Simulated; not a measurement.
Start from TiAl (space group P4/mmm, No. 123).

```yaml
crystal:
  lattice:
    - [2.81292, 0.00000, 0.00000]
    - [0.00000, 2.81292, 0.00000]
    - [0.00000, 0.00000, 4.05841]
  atoms:
    - { symbol: Al, position: [0.50000, 0.50000, 0.50000] }
    - { symbol: Ti, position: [0.00000, 0.00000, 0.00000] }
```

Cartesian axes are those of the cell as printed.

Calculations: Kohn–Sham DFT with the r2SCAN functional, run with PAW and 500 eV plane waves, no spin-orbit coupling.

Base values:

Pressure: 0.0 GPa
Shortest interatomic distance: 2.813 Å

It is then changed as follows: biaxial strain −3.22 %, plane normal [001], relaxed out of plane (Cartesian); in-plane vectors clamped, the third vector and the atoms free.

Problem. Estimate the effect on the pressure.

Solution. The pressure (mean of the normal stresses, compression positive) goes from zero to 4.6 GPa.

No phonon test of stability was made. All final runs are without spin polarisation.
